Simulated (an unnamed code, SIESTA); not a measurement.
**Cu₃Au (Pm-3m, 4 atoms in the cell) computed with different codes at matched settings**

Relaxation of cell and atoms.

```yaml
crystal:
  lattice:
    - [3.80711, 0.00000, 0.00000]
    - [0.00000, 3.80711, 0.00000]
    - [0.00000, 0.00000, 3.80711]
  atoms:
    - { symbol: Cu, position: [0.00000, 0.50000, 0.50000] }
    - { symbol: Cu, position: [0.50000, 0.00000, 0.50000] }
    - { symbol: Cu, position: [0.50000, 0.50000, 0.00000] }
    - { symbol: Au, position: [0.00000, 0.00000, 0.00000] }
```

Shared settings, as the unnamed code writes them: kpoints.mp_grid.grid = 9 9 9; scf.occupations.method = gaussian; scf.occupations.width = 0.272 eV. Potentials and cutoffs stand in the table.

| code | model | final volume (Å³/atom) | cutoff |
|---|---|---|---|
| SIESTA | GGA PBE, numerical atomic orbitals DZP, PseudoDojo PBE standard norm-conserving potentials (rewritten from UPF to PSML) | 13.57 | grid 300 Ry |
| unnamed code | PBE, PAW files | 13.51 | default |

On the unnamed code's run: spin-orbit coupling is off. Spin polarisation is off.

The spread over the programs that give each value: final volume within 0.06 Å³/atom.

SIESTA uses small atom-centred bases, whose incompleteness enters pressures, forces and empty levels differently from a plane-wave cutoff. The programs treat the finite-basis stress differently while the cell relaxes: the unnamed code adds an estimate of it.

The starting cell comes from a database of computed structures (which also holds hypothetical and non-ambient phases and stackings), without a prior relaxation at this level. Its lattice was rescaled by a random factor within 2.5 % of one.

Keys are those of the unnamed code.
